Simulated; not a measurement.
A junction of CaS and LiBr (rock salt type) with the (001) plane, the lattice of CaS, plain interfaces has a valence offset of -1.02 eV and a conduction offset of +1.43 eV (LiBr less CaS; cell of 6/6 layers).

Plane-wave PAW runs of the program at 420 eV without spin–orbit coupling: superlattices relaxed at PBE give the line-up of the potential, and HSE06 the edges of the strained bulks, on coarser meshes and at the points of PBE's edges. Conduction edges are the lowest valleys, and lattices are PBE's, which mostly lie over measured ones. Materials are held in the type named, stable or not.

The pair is picked from cases where an offset moves by 0.05 eV or more; larger jumps than 0.2 eV per 1 % of strain, or 0.6 eV, are left out as doubtful line-ups.

### Question
How do they change on going to the lattice of LiBr, all else kept?

### Answer
The valence offset stays within 0.05 eV, at -1.01 eV, and the conduction offset moves by +0.43 eV to +1.86 eV.
